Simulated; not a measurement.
Functionals compared on F on monolayer 1H MoS2, one in a 3x3 cell, started at the site 'top S', in the program (plane waves, PAW). The structure was relaxed with PBE; the other rows are single points on it, each with its references at the same level. Cutoff 420 eV (500 eV for r2SCAN). The points keep PBE's geometry, so the relaxation of a polaron and the settling of charge on one site are left out.

Host crystal: monolayer 1H MoS2, with a band gap (PBE, scalar-relativistic without spin-orbit coupling).

Set-up: 28 atoms; mesh 2x2x1; 0.01 eV smearing; dipole correction on; 1 atoms held, the rest relaxed; held to the part of the start's symmetry that mesh and held atoms allow; spin-polarised, ending with about 1.0 μB a cell; orders that need a larger cell were not tried, no spin-orbit, no U, no dispersion correction. At the end it is bonded to S. In PBE it is, or lies within 0.03 eV of, the lowest of the starts that converged. These notes are the PBE run's. r2SCAN: The program's check for a lower electronic state was not made. Adsorption energies are against ½ F2(g). A negative adsorption energy means that the adsorbate is more stable on the surface than in its reference.

```tsv
functional	adsorption energy (eV)	magnetic moment of the cell (μB)	rough cost of the single point
PBE	-0.46	1.00	–
RPBE	-0.35	1.00	about 2.3 core-minutes (a rough figure)
r2SCAN	[?]	1.00	about 4 core-minutes (a rough figure)
```

### Question
Some entries are withheld; supply them.

### Answer

- r2SCAN, adsorption energy (eV): -0.43

The program is a first-principles code.
